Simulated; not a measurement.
## A computed series for SnSe2: alloy series

The parent structure is SnSe2 in the CdI2 type structure (space group P-3m1, No. 164; layered, stacked along the Cartesian z axis).

```xyz
3
Lattice="3.8403 0.0000 0.0000 -1.9201 3.3258 0.0000 0.0000 0.0000 6.0057" Properties=species:S:1:pos:R:3 pbc="T T T"
Sn     0.0000     0.0000     0.0000
Se     0.0000     2.2172     1.5935
Se     1.9201     1.1086     4.4122
```

The other end (x = 1) is SnO$_{2}$ in the CdI2 type structure (space group P-3m1, No. 164; a hypothetical phase, not in the database extracts checked; layered, stacked along the Cartesian z axis): 13.72 Å³/atom, gap 1.87 eV; this end may not be an ambient phase.

O replaces a fraction x of Se; each row is one arrangement (x, atoms in the cell, starting space group or random), fully relaxed.

Level of theory: PBE-D3(BJ), PAW, 420 eV (without spin-orbit coupling).

Candidates:
(a) x(O) = 0.5, 12 atoms, Pm
(b) x(O) = 0.333, 9 atoms, R3
(c) x(O) = 0.333, 9 atoms, C2/m

Notes on the quantities. deviation of the volume from the linear: Vegard-type) interpolation.

Task: Order them by deviation of the volume from the linear, lowest first.

Result: (a) x(O) = 0.5, 12 atoms, Pm (-1.4 %), (b) x(O) = 0.333, 9 atoms, R3 (+1.5 %), (c) x(O) = 0.333, 9 atoms, C2/m (+5.4 %)

These are small ordered cells, not random alloys; other orderings at the same x differ. Whether these cells are dynamically stable was not tested. All final runs are without spin polarisation.
